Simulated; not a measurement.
Start of a relaxation of (Sn)7/(AlSb)7 zinc blende (110) superlattice on Sn (the substrate's cell is 0.1 % off cubic on its mesh, so the two in-plane strains differ):

```
CELL_PARAMETERS angstrom
      4.71039     0.00000     0.00000
      0.00000     6.65201     0.00000
      0.00000     0.00000    31.20263
ATOMIC_POSITIONS crystal
  Sn 0.00000 0.00000 0.00000
  Sn 0.50000 0.25000 0.00000
  Sn 0.50000 0.50000 0.07548
  Sn 0.00000 0.75000 0.07548
  Sn 0.00000 0.00000 0.15096
  Sn 0.50000 0.25000 0.15096
  Sn 0.50000 0.50000 0.22644
  Sn 0.00000 0.75000 0.22644
  Sn 0.00000 0.00000 0.30192
  Sn 0.50000 0.25000 0.30192
  Sn 0.50000 0.50000 0.37740
  Sn 0.00000 0.75000 0.37740
  Sn 0.00000 0.00000 0.45288
  Sn 0.50000 0.25000 0.45288
  Al 0.50000 0.50000 0.52431
  Sb 0.00000 0.75000 0.52431
  Al 0.00000 0.00000 0.59169
  Sb 0.50000 0.25000 0.59169
  Al 0.50000 0.50000 0.65907
  Sb 0.00000 0.75000 0.65907
  Al 0.00000 0.00000 0.72644
  Sb 0.50000 0.25000 0.72644
  Al 0.50000 0.50000 0.79382
  Sb 0.00000 0.75000 0.79382
  Al 0.00000 0.00000 0.86119
  Sb 0.50000 0.25000 0.86119
  Al 0.50000 0.50000 0.92857
  Sb 0.00000 0.75000 0.92857
```

Level of theory: PBE (plane waves to 420 eV, PAW). No spin–orbit coupling. Its k-point mesh 7×5×1, Fermi–Dirac width 0.01 eV.

Held fixed: cell quantities a, b, angles; free forces relaxed under 0.02 eV/Å.

What does it relax into, and how much energy is released?

The energy falls by 0.295 eV, and the end has space group Pmm2, which the start had and the run cannot lower.

```
CELL_PARAMETERS angstrom
      4.71039     0.00000     0.00000
      0.00000     6.65201     0.00000
      0.00000     0.00000    31.38221
ATOMIC_POSITIONS crystal
  Sn 0.00000 0.00442 0.00281
  Sn 0.50000 0.25867 0.99879
  Sn 0.50000 0.49341 0.07595
  Sn 0.00000 0.74519 0.07676
  Sn 0.00000 0.99755 0.15141
  Sn 0.50000 0.24800 0.15149
  Sn 0.50000 0.49746 0.22644
  Sn 0.00000 0.74797 0.22644
  Sn 0.00000 0.99755 0.30148
  Sn 0.50000 0.24800 0.30139
  Sn 0.50000 0.49341 0.37693
  Sn 0.00000 0.74519 0.37613
  Sn 0.00000 0.00442 0.45007
  Sn 0.50000 0.25867 0.45409
  Al 0.50000 0.50851 0.52293
  Sb 0.00000 0.74132 0.52426
  Al 0.00000 0.00891 0.59078
  Sb 0.50000 0.24614 0.59050
  Al 0.50000 0.50515 0.65852
  Sb 0.00000 0.74516 0.65826
  Al 0.00000 0.00479 0.72644
  Sb 0.50000 0.24493 0.72644
  Al 0.50000 0.50515 0.79437
  Sb 0.00000 0.74516 0.79462
  Al 0.00000 0.00891 0.86210
  Sb 0.50000 0.24614 0.86238
  Al 0.50000 0.50851 0.92996
  Sb 0.00000 0.74132 0.92863
```
